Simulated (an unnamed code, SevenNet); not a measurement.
Equilibrium lattice constant a of rutile RuO2: levels of theory against measurement

Reference value: 4.497 Å (measured, room temperature, not corrected to a static lattice; as tabulated in Hiroi (2015), arXiv:1503.02262).

| level (code) | value (Å) | difference (%) |
|---|---|---|
| SevenNet-l3i5 (SevenNet) | 4.544 | +1.05 |
| LDA (unnamed code) | 4.427 | -1.56 |
| PBE (unnamed code) | 4.523 | +0.58 |
| r²SCAN (unnamed code) | 4.480 | -0.38 |
| PBE0 (unnamed code) | 4.446 | -1.13 |

The reference is not for a static lattice or low temperature, so close values are not ranked against it. Off by more than 1.25 % (a bound picked here): LDA (-1.56 %).

The measured value isn't corrected to a static lattice, so vibrations enter the comparison. A static lattice is as a rule a little smaller than the measured one.  PBE0: the run has no spin polarisation, so it can have missed a magnetic state. Cutoffs and k meshes differ between the levels. The unnamed code's density-functional and Hartree–Fock values are scalar-relativistic unless marked +SOC, with PAW data made under PBE.

Machine-learned potentials (SevenNet-l3i5) are trained on DFT data, which may include these solids.

Differences are worked out from the printed values.

The unnamed code is a program for electronic structure.
